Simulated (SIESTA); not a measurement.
A self-consistent single point of a sheet of SnS2 (3 atoms in the cell) with SIESTA.

Method of the run: GGA PBE with spin-orbit coupling, numerical atomic orbitals DZP, PseudoDojo PBE fully relativistic norm-conserving potentials (rewritten from UPF to PSML) (SIESTA).

```yaml
crystal:
  lattice:
    - [3.61142, 0.00000, 0.00000]
    - [-1.80571, 3.12758, 0.00000]
    - [0.00000, 0.00000, 16.93630]
  atoms:
    - { symbol: Sn, position: [0.00798, 0.01307, 0.50103] }
    - { symbol: S, position: [0.33630, 0.66484, 0.58658] }
    - { symbol: S, position: [0.65573, 0.32210, 0.41239] }
```

Reference input (self-consistent single point, DFT, GGA PBE, numerical atomic orbitals DZP, PseudoDojo PBE standard norm-conserving potentials (rewritten from UPF to PSML)): XC.functional = GGA; XC.authors = PBE; potentials = PseudoDojo PBE standard; PAO.BasisSize = DZP; PAO.EnergyShift = 0.01 Ry; MeshCutoff = 350 Ry; kgrid.MonkhorstPack = 9 9 1; OccupationFunction = FD; ElectronicTemperature = 136 meV; MaxSCFIterations = 150; SCF.Mixer.Method = Pulay; SCF.Mixer.Weight = 0.1. This run's input differs from it in these lines:

```diff
@@ -1,2 +1,2 @@
-# files in the folder: Sn.psml S.psml (PseudoDojo PBE standard)
+# files in the folder: Sn.psml S.psml (PseudoDojo PBE fully relativistic)
 SystemName  SnS2
@@ -35,2 +35,8 @@
 ElectronicTemperature        136.0 meV
+Spin                         spin-orbit
+%block DM.InitSpin
+  1 0.00 0.00 0.00
+  2 0.00 0.00 0.00
+  3 0.00 0.00 0.00
+%endblock DM.InitSpin
```

Output (repeated stretches shortened):

```
        iscf     Eharris(eV)        E_KS(eV)     FreeEng(eV)     dDmax    Ef(eV) dHmax(eV)
   scf:    1    -2739.167380    -2742.707644    -2742.707847  0.728632 -4.272800  8.726993
     spin moment: {S} , |S| = {   -0.00000    0.00000   -0.00000 }     0.00000
   scf:    2    -2743.875067    -2743.333632    -2743.333969  0.028924 -4.446612  6.400311
     spin moment: {S} , |S| = {    0.00000   -0.00000    0.00000 }     0.00000
   scf:    3    -2744.124146    -2743.904400    -2743.905358  0.070009 -4.803512  1.428128
     spin moment: {S} , |S| = {    0.00000    0.00000   -0.00000 }     0.00000
   [... lines left out ...]
     spin moment: {S} , |S| = {    0.00000    0.00000    0.00000 }     0.00000
   scf:   10    -2743.952825    -2743.952829    -2743.954109  0.000033 -4.913491  0.002293
     spin moment: {S} , |S| = {   -0.00000    0.00000   -0.00000 }     0.00000
   scf:   11    -2743.952833    -2743.952830    -2743.954109  0.000043 -4.913016  0.000367
     spin moment: {S} , |S| = {    0.00000   -0.00000    0.00000 }     0.00000
   scf:   12    -2743.952829    -2743.952830    -2743.954109  0.000005 -4.913039  0.000310
     spin moment: {S} , |S| = {   -0.00000   -0.00000    0.00000 }     0.00000
SCF Convergence by DM+H criterion
max |DM_out - DM_in|         :     0.0000051732
max |H_out - H_in|      (eV) :     0.0003102509
SCF cycle converged after 12 iterations

Using DM_out to compute the final energy and forces

siesta: E_KS(eV) =            -2743.9528

siesta: E_KS - E_eggbox =     -2743.9528

siesta: Atomic forces (eV/Ang):
     1   -0.074252   -0.459129   -0.553732
     2   -0.051227    0.196329    1.015197
     3    0.125619    0.262255   -0.460865
   Tot    0.000139   -0.000545    0.000601
   Max    1.015197
   Res    0.458461    sqrt( Sum f_i^2 / 3N )
   Max    1.015197    constrained

Stress tensor Voigt[x,y,z,yz,xz,xy] (kbar):      -24.14      -24.40      -18.17        0.93        2.20       -0.47
(Free)E + p*V (eV/cell)    -2741.2991
Target enthalpy (eV/cell)    -2743.9541

   [... lines left out ...]
siesta: FreeEng =     -2743.954109
siesta: Cell volume =        191.295985 Ang**3
siesta:          22.23629730         13.74849282  kBar
   [... lines left out ...]
     2     0.076997    5.923003    0.000000   -0.000000    0.000000   -0.000000  S
     3     0.077706    5.922294    0.000000    0.000000   -0.000000   -0.000000  S
 Total    -0.000000                0.000000   -0.000000   -0.000000    0.000000

siesta: Electric dipole (a.u.)  =    0.000000    0.000000    0.023784
siesta: Electric dipole (Debye) =    0.000000    0.000000    0.060453
```

The run converged in 12 iterations. Against the reference run the largest force hardly changes (1.037 to 1.035 eV/Å) and the gap on the mesh hardly changes (1.596 to 1.594 eV).

The starting cell was generated: these elements placed on a structure prototype, without a prior relaxation; it need not be a known phase or ordering of this composition. Its atoms were displaced at random. Values carry the incompleteness of an atom-centred basis. Forces in this geometry exceed 1 eV/Å.
